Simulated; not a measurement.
By hand: formation energy of the neutral 2 Sb_Si + V_Si in Si (diamond, Fd-3m)

Consider the formation energy of the neutral 2 Sb_Si + V_Si in Si (diamond, Fd-3m). Reaction: 213 Si (diamond) + 2 Sb (R-3m) → cell A.

A: a supercell of 216 sites of Si (diamond, Fd-3m) with one empty Si site amid 2 Si and 2 Sb; two times Sb on a Si site (3 Si at 2.57 Å); the closest two of these centres are 2.0 Å apart, the farthest 3.3 Å; spin state with PBE: run without spin.

Setting: static, neutral cells (PAW) whose structures rest at the PBE+D3(BJ) level. The program runs with its PAW set soft_1. Other levels take these structures. The lattices are those relaxed with PBE+D3(BJ), so at other levels the solids can be strained. Larger cells are relaxed from a start prepared with the learned potential CHGNet till forces fall under 0.03 eV/Å, which some starts already meet. A dispersion term (D3(BJ), or D4 for r2SCAN) was computed beside these levels and is taken off wherever the name lacks it. Space groups of crystals are read within 0.01 Å. The runs are scalar-relativistic, without spin-orbit coupling. Mesh and cell size may move defect energies by 0.1 eV or more. Cell A has symmetry Cmm2 within 0.02 Å and got no random move, so less symmetric positions, which may lie lower, weren't tried.

Total energies of the cells in eV, at zero smearing width. They compare only within one column; the weights balance every element.

| cell | atoms | weight | PBE |
|---|---|---|---|
| A: Si:2 Sb_Si + V_Si | 215 | +1 | -148390.25201 |
| Si (diamond) | 216 | −71/72 | -137331.22084 |
| Sb (R-3m) | 2 | −1 | -12969.12042 |

PBE: (-148390.25201) − 71/72 × (-137331.22084) − (-12969.12042) = 2.711 eV.
